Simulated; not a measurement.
Start from MgO in the rock salt structure (space group Fm-3m, No. 225; a = 4.2141 Å).

Computed with PBEsol (PAW, scalar-relativistic without spin-orbit coupling).

Carriers are added at fixed cell with a uniform background; the Fermi–Dirac width is that of 300 K.

One change was made to it. Results:

| quantity | base | after |
|---|---|---|
| gap character | direct at Γ | direct at Γ |
| Fermi level relative to the doped band's edge (positive inside the band; to 0.05 eV) | – | +3.35 eV |
| gap between the host's bands | 4.62 eV | 4.28 eV |

Task: Name the change that was made.
A) electrons 1.0×10^22 cm⁻³
B) holes 1.0×10^21 cm⁻³
C) electrons 2.0×10^22 cm⁻³

Result: C, electrons 2.0×10^22 cm⁻³. For comparison, the Fermi level from band edge in the other runs: holes 1.0×10^21 cm⁻³ gives +0.05 eV; electrons 1.0×10^22 cm⁻³ gives +2.75 eV.

Carriers are added with a uniform compensating background; total energy and stress of such cells depend on the potential's zero and are not compared; many-body gap narrowing is missing at this level. No phonon test of stability was made.
